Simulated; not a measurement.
## fcc Al (1 1 1) on beta Si3N4 (0 0 1), one N vacancy in the substrate at each interface (film strained to the substrate, started from cuts of the bulks and a machine-learned relaxation)

A periodic stack without vacuum, fcc Al (1 1 1) on beta Si3N4 (0 0 1), one N vacancy in the substrate at each interface (film strained to the substrate, started from cuts of the bulks and a machine-learned relaxation): substrate slab Si30N38, film Al28, surface cells [[0, 1], [-1, 0]] and [[1, -3], [3, -2]], film strained by +1.3 and +1.3 %, outermost planes NSi/NSi and Al/Al as cut, which need not be the usual terminations and can put a slab off its formula.

The start was prepared with a machine-learned potential, and the result is one local minimum, with the in-plane cell held and forces under 0.04 eV/Å; the film can end far from its bulk form.

Computed with PBE (plane waves to 420 eV, PAW). Scalar-relativistic, without spin–orbit coupling; the runs are not spin-polarised; PBE gaps are too small against experiment. Its k-point mesh 4×4×1, Fermi–Dirac width 0.05 eV.

```
Property                                                                                   Result
--------------------------------------------------------------------------------  ---------------
interface area                                                                            50.9 Å²
period                                                                                    24.22 Å
gaps between the outermost planes at the two interfaces                           1.77 and 1.77 Å
Al–Si contacts across the interfaces within 1.22 times the sum of covalent radii   8, mean 2.57 Å
Al–N contacts across the interfaces within 1.22 times the sum of covalent radii    6, mean 1.91 Å
```

```
CELL_PARAMETERS angstrom
      7.66371    -0.00004     0.00211
      3.83185     6.63595     0.11646
      1.92259    -2.89036    24.17351
ATOMIC_POSITIONS crystal
  Si 0.11856 0.63780 0.09910
  Si 0.39412 0.77944 0.04436
  Si 0.17285 0.21774 0.09900
  Si 0.78386 0.45142 0.04452
  Si 0.72308 0.83936 0.04466
  Si 0.53942 0.27269 0.09914
  N  0.27959 0.37377 0.09389
  N  0.28538 0.73055 0.10332
  N  0.25272 0.03987 0.04191
  N  0.91175 0.38853 0.10350
  N  0.66462 0.30884 0.04224
  N  0.98621 0.71622 0.04219
  N  0.62837 0.01485 0.10357
  Si 0.06682 0.68261 0.22171
  Si 0.32093 0.83753 0.16273
  Si 0.11952 0.26447 0.22164
  Si 0.73968 0.47160 0.16286
  Si 0.68732 0.89027 0.16289
  Si 0.48491 0.31735 0.22177
  N  0.22424 0.42101 0.22061
  N  0.58320 0.73273 0.16130
  N  0.22096 0.79023 0.22303
  N  0.21099 0.09949 0.16101
  N  0.85707 0.41985 0.22309
  N  0.58838 0.36049 0.16121
  N  0.95060 0.73735 0.16118
  N  0.59149 0.05603 0.22318
  Si 0.01436 0.72704 0.34281
  Si 0.26954 0.88161 0.28331
  Si 0.06707 0.30948 0.34278
  Si 0.68702 0.51689 0.28338
  Si 0.63433 0.93441 0.28342
  Si 0.43184 0.36227 0.34288
  N  0.17105 0.46627 0.34291
  N  0.53032 0.77764 0.28329
  N  0.16825 0.83502 0.34370
  N  0.16218 0.14321 0.28237
  N  0.80471 0.46416 0.34372
  N  0.53316 0.40887 0.28249
  N  0.89667 0.77982 0.28247
  N  0.53916 0.10068 0.34383
  Si 0.96142 0.77231 0.46336
  Si 0.21632 0.92658 0.40446
  Si 0.01392 0.35362 0.46333
  Si 0.63452 0.56129 0.40446
  Si 0.58180 0.97937 0.40454
  Si 0.38035 0.40625 0.46343
  N  0.11805 0.51118 0.46492
  N  0.47699 0.82290 0.40561
  N  0.11276 0.88339 0.46501
  N  0.10976 0.18790 0.40304
  N  0.75066 0.50656 0.46500
  N  0.48045 0.45358 0.40314
  N  0.84424 0.82409 0.40310
  N  0.49025 0.14432 0.46518
  Si 0.91739 0.79154 0.58167
  Si 0.16136 0.97133 0.52712
  Si 0.97785 0.40475 0.58159
  Si 0.58261 0.60608 0.52703
  Si 0.52811 0.02596 0.52715
  Si 0.30788 0.46435 0.58185
  N  0.42122 0.87010 0.53234
  N  0.03599 0.93484 0.58394
  N  0.07259 0.22919 0.52267
  N  0.71465 0.52759 0.58398
  N  0.41611 0.51308 0.52282
  N  0.78920 0.85495 0.52270
  N  0.44752 0.20398 0.58421
  Al 0.63432 0.49931 0.65755
  Al 0.21654 0.64112 0.67666
  Al 0.77486 0.78308 0.67620
  Al 0.34916 0.92642 0.67978
  Al 0.94000 0.06640 0.65725
  Al 0.50863 0.18230 0.65860
  Al 0.06705 0.34030 0.67659
  Al 0.04991 0.15079 0.76834
  Al 0.63300 0.29692 0.75992
  Al 0.21222 0.42942 0.76441
  Al 0.77280 0.57481 0.76605
  Al 0.35173 0.72283 0.76918
  Al 0.92008 0.87102 0.76522
  Al 0.49810 0.01051 0.76868
  Al 0.48742 0.81411 0.86189
  Al 0.06660 0.94613 0.86597
  Al 0.64944 0.09267 0.85782
  Al 0.20186 0.23243 0.85749
  Al 0.77936 0.37199 0.86098
  Al 0.34763 0.52065 0.85713
  Al 0.92632 0.66842 0.85993
  Al 0.92539 0.45929 0.94995
  Al 0.48388 0.60232 0.94960
  Al 0.06616 0.74338 0.96842
  Al 0.63375 0.90293 0.94961
  Al 0.19176 0.06068 0.96750
  Al 0.75968 0.17730 0.96887
  Al 0.35042 0.31695 0.94643
```
